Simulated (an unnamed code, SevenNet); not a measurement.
For GaSe (model structure, started from the beta GaS type, P6₃/mmc, No. 194, 8 atoms in the cell), the machine-learned potential SevenNet-0 (trained on PBE and PBE+U data) gives:

```
Property                           Value
------------------------------  --------
equilibrium lattice constant a   3.821 Å
c axis length                   17.385 Å
```

Q: What does PBE (unnamed code, plane waves, PAW) give for the same quantities?

A: 
- lattice constant a: 3.815 Å (decreases by 0.2 %)
- lattice parameter c: 18.231 Å (grows by 4.9 %)

Changes are worked out from the printed values. GaSe is layered, and c depends on the van der Waals attraction between its layers. PBE was run without a dispersion correction and lacks most of that attraction, so its c is not a reliable value for the real crystal.

Unless a cell is named, each level is at its own relaxed cell (SevenNet-0 27.48, PBE 28.73 Å³/atom).

The unnamed code's density-functional and Hartree–Fock values are scalar-relativistic unless marked +SOC, with PAW data made under PBE.

A model structure was made by putting elements into a prototype or built by hand; here it ended with the formula and space group of a phase in our tables.
